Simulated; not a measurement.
# Sr3SbN, pressure series

Base system: Sr3SbN in the anti-perovskite structure (space group Pm-3m, No. 221; a cell from a computed database, its experimental status unchecked).

```cif
data_NSbSr3
_chemical_formula_sum 'Sr3 Sb1 N1'
_space_group_name_H-M_alt 'P 1'
_space_group_IT_number 1
_cell_length_a 5.20702
_cell_length_b 5.20702
_cell_length_c 5.20702
_cell_angle_alpha 90.000
_cell_angle_beta 90.000
_cell_angle_gamma 90.000
loop_
_space_group_symop_operation_xyz
  'x, y, z'
loop_
_atom_site_label
_atom_site_type_symbol
_atom_site_fract_x
_atom_site_fract_y
_atom_site_fract_z
_atom_site_occupancy
Sr1 Sr 0.00000 0.50000 0.50000 1
Sr2 Sr 0.50000 0.00000 0.50000 1
Sr3 Sr 0.50000 0.50000 0.00000 1
Sb1 Sb 0.00000 0.00000 0.00000 1
N1 N 0.50000 0.50000 0.50000 1
```

Cell and atoms are relaxed at each pressure.

Levels (PAW, earlier PAW set): PBE (420 eV, spin-orbit coupling left out); r2SCAN (500 eV, spin-orbit coupling left out).

The base cell above is that of PBE; each level relaxes its own structures.

| case | lattice parameter a, PBE | lattice parameter a, r2SCAN |
|---|---|---|
| pressure −2 GPa | 5.292 Å | 5.263 Å |
| pressure −1 GPa | 5.247 Å | (withheld) |
| pressure 0.9 GPa | 5.174 Å | 5.156 Å |
| pressure 2.1 GPa | 5.135 Å | 5.120 Å |
| pressure 4.5 GPa | 5.066 Å | (withheld) |
| pressure 9 GPa | 4.962 Å | 4.958 Å |
| pressure 15 GPa | 4.854 Å | 4.855 Å |
| pressure 22.5 GPa | 4.750 Å | (withheld) |
| pressure 30 GPa | 4.666 Å | (withheld) |

Task: Complete the table.

Result: 
- pressure −1 GPa, lattice parameter a, r2SCAN: 5.222 Å
- pressure 4.5 GPa, lattice parameter a, r2SCAN: 5.055 Å
- pressure 22.5 GPa, lattice parameter a, r2SCAN: 4.754 Å
- pressure 30 GPa, lattice parameter a, r2SCAN: 4.673 Å

The two levels differ by at most about 0.029 Å. They put the cases in the same order.

The mesh was chosen for an insulator and is coarse for the gapless case. Load acts through the strain it causes; cell and atoms are relaxed under it. Stability against distortions was not tested. No other phases were tried under pressure. The final runs are not spin-polarised.
